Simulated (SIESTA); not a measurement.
Band structure of a (100) slab of Li3Bi (cut from a parent of space group no. 225; 8 atoms in the cell).

```yaml
crystal:
  lattice:
    - [4.73124, 0.00000, 0.00000]
    - [-4.73124, 4.73124, 0.00000]
    - [0.00000, 0.00000, 15.01830]
  atoms:
    - { symbol: Bi, position: [0.00000, 0.00000, 0.66707] }
    - { symbol: Bi, position: [0.00000, 0.50000, 0.44431] }
    - { symbol: Li, position: [0.50000, 0.00000, 0.33293] }
    - { symbol: Li, position: [0.50000, 0.50000, 0.33293] }
    - { symbol: Li, position: [0.00000, 0.00000, 0.44431] }
    - { symbol: Li, position: [0.50000, 0.50000, 0.55569] }
    - { symbol: Li, position: [0.50000, 0.00000, 0.55569] }
    - { symbol: Li, position: [0.00000, 0.50000, 0.66707] }
```

Method: SIESTA 5.4.2 with GGA PBE, numerical atomic orbitals DZP, PseudoDojo PBE standard norm-conserving potentials (rewritten from UPF to PSML).

Settings: XC.functional = GGA; XC.authors = PBE; potentials = PseudoDojo PBE standard; PAO.BasisSize = DZP; PAO.EnergyShift = 0.01 Ry; MeshCutoff = 400 Ry; kgrid.MonkhorstPack = 8 8 1; OccupationFunction = MP; OccupationMPOrder = 0; ElectronicTemperature = 0.272 eV; PAO.Polarization.NonPerturbative = true; MaxSCFIterations = 150; SCF.Mixer.Method = Pulay; SCF.Mixer.Weight = 0.2.

The starting cell comes from a database of computed structures (which also holds hypothetical and non-ambient phases and stackings), without a prior relaxation at this level. The slab is cut from that crystal, and its faces are unrelaxed. Spin-orbit coupling is off. The two faces of this cut differ, and no dipole correction was used. Values carry the incompleteness of an atom-centred basis.

Levels in eV from the Fermi level, bands 21 to 26:
```tsv
point	21	22	23	24	25	26
M	-2.21	-1.76	-1.76	-1.12	-0.24	1.73
Γ	-1.67	-1.03	-0.06	-0.06	0.42	1.20
X	-1.40	-0.85	-0.80	0.25	0.57	1.66
```

Bands cross the Fermi level along this path, so the cell is metallic at this level.

Higher empty bands are left out: an atom-centred basis made for the valence describes them poorly.
